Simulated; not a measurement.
Consider a (110) superlattice of 7 layers of ZnO and 7 of TiC (both in the rock salt type), in-plane lattice that of MgO; the cell holds Zn7O7Ti7C7 (ZnO held in this type, which need not be the stable form). TiC is a metal, and barriers are from its Fermi level to the edges of the other layer.

Computed with PBE (plane waves to 420 eV, PAW). No spin–orbit coupling; the runs are not spin-polarised. Its k-point mesh 12×9×2, Fermi–Dirac width 0.05 eV.

Q: Predict its period and band alignment.

A: period: 21.80 Å
in-plane lattice vector: 3.008 Å
strain of bulk ZnO held on this lattice, in plane and along the normal: -1.76 %, then +1.70 %
hole barrier (PBE): 1.23 eV. This exceeds the PBE gap of the equally strained bulk ZnO (0.77 eV), so the Fermi level lies above ZnO's bulk conduction band edge and electrons can spill into the ZnO. PBE's too small gap favours this, so the barrier is no guide to the real contact.
